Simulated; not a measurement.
A 95-atom cell of Al on the Hf site + O vacancy in monoclinic HfO2, charge 0, off equilibrium (a step of a relaxation). Computed with PBE, PAW (plane waves to 420 eV). 2×2×2 shifted k-points, spin-polarised from a moment of 1 μB. The relaxation began from the geometry relaxed at the charge before, with small random moves.

```
95
Lattice="10.323 0.000 0.003 0.000 10.424 0.000 -1.800 0.000 10.552" Properties=species:S:1:pos:R:3 pbc="T T T"
Al     1.296    -0.180     0.781
Hf     0.797     2.440     3.800
Hf     3.392     2.762     1.550
Hf     3.055     5.029     4.186
O     -0.441     0.912     4.467
O      1.455     3.875     5.154
O      1.853     4.007     2.561
O      2.320     1.409     2.854
O      2.790     1.172     0.225
O      4.205     3.511     3.423
O      4.655     4.311     0.817
Hf     0.343     0.222     6.375
Hf    -0.132     2.309     9.113
Hf     2.580     2.845     6.857
Hf     2.125     4.966     9.482
O     -1.324     0.881     9.938
O     -0.897     1.623     7.191
O      0.534     3.814    10.437
O      0.992     3.956     7.830
O      1.478     1.274     8.090
O      1.894     1.378     5.468
O      3.359     3.512     8.716
O      3.804     4.318     6.079
Hf     1.233     5.425     1.116
Hf     0.767     7.598     3.724
Hf     3.471     8.060     1.535
Hf     2.981    10.256     4.111
O     -0.411     6.110     4.481
O      0.025     6.888     1.842
O      1.451     9.105     5.072
O      1.926     9.297     2.345
O      2.385     6.529     2.774
O      2.808     6.531     0.123
O      4.207     8.761     3.425
O      4.712     9.495     0.768
Hf     0.358     5.424     6.387
Hf    -0.113     7.557     8.983
Hf     2.605     8.057     6.793
Hf     2.138    10.214     9.452
O     -1.322     6.104     9.758
O     -0.886     6.885     7.117
O      0.518     9.056    10.376
O      1.010     9.153     7.743
O      1.465     6.470     8.040
O      1.923     6.567     5.407
O      3.352     8.735     8.693
O      3.771     9.535     6.038
Hf     6.383     0.236     1.114
Hf     5.917     2.388     3.755
Hf     8.552     2.853     1.534
Hf     8.185     4.999     4.181
O      4.721     0.924     4.492
O      5.138     1.691     1.862
O      6.619     3.868     5.170
O      7.051     3.959     2.515
O      7.511     1.291     2.776
O      7.992     1.353     0.160
O      9.384     3.497     3.387
O      9.881     4.237     0.766
Hf     5.483     0.218     6.376
Hf     5.066     2.375     9.028
Hf     7.765     2.802     6.832
Hf     7.301     4.964     9.471
O      3.852     0.903     9.772
O      4.296     1.710     7.152
O      5.690     3.879    10.449
O      6.183     3.938     7.800
O      6.644     1.251     8.074
O      7.068     1.329     5.415
O      8.525     3.490     8.707
O      8.986     4.259     6.036
Hf     6.365     5.454     1.106
Hf     5.948     7.617     3.732
Hf     8.663     8.059     1.532
Hf     8.202    10.217     4.171
O      4.751     6.139     4.499
O      5.186     6.926     1.862
O      6.595     9.084     5.161
O      7.057     9.180     2.508
O      7.531     6.507     2.761
O      7.976     6.563     0.118
O      9.380     8.696     3.430
O      9.955     9.484     0.799
Hf     5.516     5.429     6.392
Hf     5.055     7.600     9.018
Hf     7.735     8.047     6.805
Hf     7.323    10.193     9.484
O      3.824     6.128     9.777
O      4.305     6.921     7.129
O      5.752     9.108    10.447
O      6.155     9.144     7.781
O      6.643     6.472     8.050
O      7.093     6.552     5.406
O      8.520     8.754     8.691
O      8.956     9.510     6.045
```

Question: Which atoms (counted from 1) feel the largest forces, and how much energy is released by the end of this relaxation?

Answer: 
```csv
atom,Fx,Fy,Fz,size (eV/Å)
O6,0.10,0.43,0.44,0.62
Hf50,0.27,0.32,0.34,0.54
O42,0.22,-0.30,-0.32,0.49
O5,0.36,0.30,-0.10,0.47
Al1,0.11,0.43,0.12,0.46
```
Relaxation lowers the energy by 0.15 eV.
